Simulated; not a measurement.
Start from BeTe in the zinc blende structure (space group F-43m, No. 216; a = 5.605 Å). Axes: x, y, z lie along the cube axes.

All numbers come from Kohn–Sham DFT with the PBEsol functional, run with PAW and 420 eV plane waves, no SOC, earlier PAW set.

Now apply this change: every lattice vector is shortened by 1.33 %; the atoms relax in the strained cell.

**Question.** Predict the stress tensor and what it implies for the stiffness.

**Answer.** Stress of the strained cell less that of the base (GPa, compression positive):
```
   2.63    0.00    0.00
   0.00    2.63    0.00
   0.00    0.00    2.63
```

Then B = −ΔP/(ΔV/V₀) with ΔV/V₀ = -0.0394 gives secant stiffness values (nonlinear terms included at this strain): B ≈ 67 GPa.

As a check, the harmonic strain energy −½ V₀ Δσ:ε is 7.2 meV/atom; the computed energy rise is 6.9 meV/atom.

No phonon test of stability was made.
